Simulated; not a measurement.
Model: beta-cristobalite SiO2(100) with geminal silanols, 2x2 cell, lowest Si atoms H-capped and held; cell 10.3 x 10.3 Å; in-plane lattice constant set by hand; about 5 Å thick over its heavy atoms, 20 atoms held. The numbers are results of PBE-D3(BJ) (plane waves to 420 eV, PAW), not measurements. k mesh 1 x 1 x 1. The slab states are spin-polarised. A thicker slab, a larger cell or a denser mesh can move such energies by a tenth of an eV or more. All energies are electronic energies at 0 K, without vibrations. Relaxed states are local minima reached from one prepared geometry each.

End state of this step: H abstracts the H of a surface OH group. Atoms near the product:

```csv
atom,x (Å),y (Å),z (Å)
Si(2),5.253,0.422,5.746
Si(3),5.140,5.618,5.683
O(16),5.685,1.785,4.953
O(18),4.835,4.355,4.710
O(40),1.194,5.227,6.814
H(41),1.225,4.326,7.164
O(44),4.073,0.711,6.814
H(45),3.133,0.463,6.629
O(48),6.364,5.184,6.715
H(49),6.217,4.368,7.216
O(50),3.765,6.203,6.363
H(51),3.741,3.859,7.879
H(a0),3.852,3.132,7.706
```

### Question
What energy does it take to move H2 into the gas, one a cell, with the surface relaxed behind it, and what are its closest contacts before it leaves?

### Answer
0.11 eV. Its closest contact to the surface is H(a0) to O(44) at 2.59 Å; no covalent or hydrogen bond holds it, so it is physisorbed.

The cristobalite slab is an idealised model of a hydroxylated silica surface, not a relaxed bulk phase.
